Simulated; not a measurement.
Consider TiC in the rock salt structure (space group Fm-3m, No. 225).

```xyz
2
Lattice="0.0000 2.1639 2.1639 2.1639 0.0000 2.1639 2.1639 2.1639 0.0000" Properties=species:S:1:pos:R:3 pbc="T T T"
C      0.0000     0.0000     0.0000
Ti     2.1639     2.1639     2.1639
```

Cartesian axes are those of the cell as printed.

Calculations: r2SCAN/PAW, no spin-orbit coupling.

Strains are applied to the cell and any free atomic positions relax; under stress the whole cell relaxes.

One change was made to it. Results:

```csv
quantity,base,after
volume per atom,10.13 Å³,10.11 Å³
energy relative to the base (free energy F),0 meV/atom,+0.3 meV/atom
band gap,zero,zero
```

Q: What was done to the base?
(A) uniaxial strain ε_zz = +4.70 %
(B) uniaxial stress, 2 GPa compression along x
(C) isotropic strain −2.38 %

A: B, uniaxial stress, 2 GPa compression along x. For comparison, the energy relative to the base in the other runs: isotropic strain −2.38 % gives +45 meV/atom; uniaxial strain ε_zz = +4.70 % gives +31 meV/atom.

Without a gap, meshes like the base's 18×18×18 leave anisotropic stresses uncertain by several tenths of a GPa, and small strain energies with them. Stability under load was not tested beyond the relaxation. The final runs are not spin-polarised.
